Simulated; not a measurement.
Start from BaMg$_{2}$FeH$_{8}$ (space group P-3m1, No. 164; a = 4.5346 Å, c = 6.9112 Å; non-magnetic; a cell from a computed database, its experimental status unchecked). Axes: x lies along a and z along c of the hexagonal cell.

All numbers come from r2SCAN, no spin-orbit coupling, earlier PAW set.

Strains are applied to the cell and any free atomic positions relax; under biaxial strain the out-of-plane vector relaxes too.

One change was made to it. Results:

The smallest direct gap grows by 0.19 eV (2.08 eV → 2.27 eV); the gap character is still indirect, L → M; the band gap grows by 0.12 eV to 2.04 eV.

**Question.** What was done to the base?
A) strain tensor (xx, yy, zz, yz, xz, xy) = (−0.02, −0.66, +2.65, −0.28, −0.43, −0.75) %
B) isotropic strain −5.93 %
C) biaxial strain −1.13 %, plane normal [001], relaxed out of plane

**Answer.** B, isotropic strain −5.93 %. For comparison, the band gap in the other runs: biaxial strain −1.13 %, plane normal [001], relaxed out of plane gives 1.91 eV; strain tensor (xx, yy, zz, yz, xz, xy) = (−0.02, −0.66, +2.65, −0.28, −0.43, −0.75) % gives 1.84 eV.

Whether these cells are dynamically stable was not tested. Starting moments died away, wholly or in part, for the base; another magnetic solution may exist. The final runs are not spin-polarised. Labels are those of the standard path for the cell's own space group.
